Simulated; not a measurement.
## Defect calculation: Fe_Si in 3C silicon carbide

Calculation: PBE, PAW (plane waves to 420 eV). Cell: 64 sites, 2×2×2; final energies on a 2×2×2 shifted mesh. Site at the start: the Si site. Energies of charged states are corrected for periodic images (point charge plus alignment at distant sites). Dielectric constants: PBE linear response of the host. Host gap at this level: 1.37 eV. Finite-size and sampling errors can reach tenths of an eV here. The semilocal functional narrows the gap, so deep levels can fall outside it. Spin–orbit coupling is left out, and no Hubbard U is applied to the open shells. Each state is the lowest found from its start.

Formation energies E_f are given with the Fermi level at the valence-band maximum. Chemical conditions: C-rich (Δμ(Si) = -0.41 eV, Δμ(Fe) = -0.61 eV, bounded by FeSi (P2_13); only phases computed here count, gases as isolated molecules at 0 K); Si-rich (Δμ(Si) = 0.00 eV, Δμ(Fe) = -1.33 eV, bounded by FeSi2 (Cmce); only phases computed here count, gases as isolated molecules at 0 K). Reference phases: Fe: bcc Fe, ferromagnetic, Si: silicon.

```tsv
charge	moment (μB)	largest move off a lattice site (Å)	image correction with alignment (eV)	E_f, C-rich (eV)	E_f, Si-rich (eV)	above the lowest spin state (eV)
+1	1.0	0.03	0.25	3.05	4.17	0.00
+1	1.0	0.03	0.25	3.05	4.17	0.00
0	not spin-polarised	0.01	0.00	3.49	4.61	0.00
0	4.0	0.08	0.00	4.02	5.14	0.53
−1†	5.0	0.10	0.09	–	–	0.00
−1†	1.0	0.04	0.12	–	–	0.25
−2†	4.0	0.11	0.56	–	–	0.00
−2*	not spin-polarised	0.05	–	–	–	0.47
```

* At this level the carrier isn't localised at the defect: . Such a state is shallow or no state of the defect, and this cell gives it no level.

† Not settled in this cell, so no level is given: charge −1: level within 0.1 eV of a band edge or past it; charge −2: a level filled in part, carriers not clearly localised, level within 0.1 eV of a band edge or past it.

Starting moments that weren't kept: charge +1 began with 3 μB and ended with 1.0.

Transition levels above the valence-band maximum: ε(+1/0) = 0.44 eV. With a charge missing or unsettled, these needn't be thermodynamic levels.

Flagged in the runs: a doubtful potential alignment.
